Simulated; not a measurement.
The structure below was relaxed with r2SCAN (plane waves to 500 eV, PAW, no spin-orbit coupling), at pressure 15 GPa.

```yaml
crystal:
  lattice:
    - [0.00000, 2.13581, 2.13581]
    - [2.13581, 0.00000, 2.13581]
    - [2.13581, 2.13581, 0.00000]
  atoms:
    - { symbol: Si, position: [0.00000, 0.00000, 0.00000] }
    - { symbol: C, position: [0.25000, 0.25000, 0.25000] }
```

Q: Find the space group and the Wyckoff positions.

A: Space group F-43m (No. 216); a = b = c = 4.2716 Å, α = β = γ = 90.00°

```
atom  site  symmetry       x       y       z
----  ----  --------  ------  ------  ------
Si      4a      -43m  0.0000  0.0000  0.0000
C       4c      -43m  0.2500  0.2500  0.2500
```

Q: Describe the coordination.

A: The crystal has 8 atoms in its conventional cell. Cell: a = b = c = 4.272 Å, α = β = γ = 90.00°. Si is coordinated by 4 C at 1.850 Å (tetrahedral). C is surrounded by 4 Si at 1.850 Å (tetrahedral). (Neighbours: up to the widest gap in distance over summed covalent radii, below 1.35, at either atom.)

Load acts through the strain it causes; cell and atoms are relaxed under it. No phonon test of stability was made. Competing high-pressure phases were not computed. The cell was made from SiC in the zinc blende structure (space group F-43m, No. 216) by this change: pressure 15 GPa.

The program is a quantum-chemistry and plane-wave code.
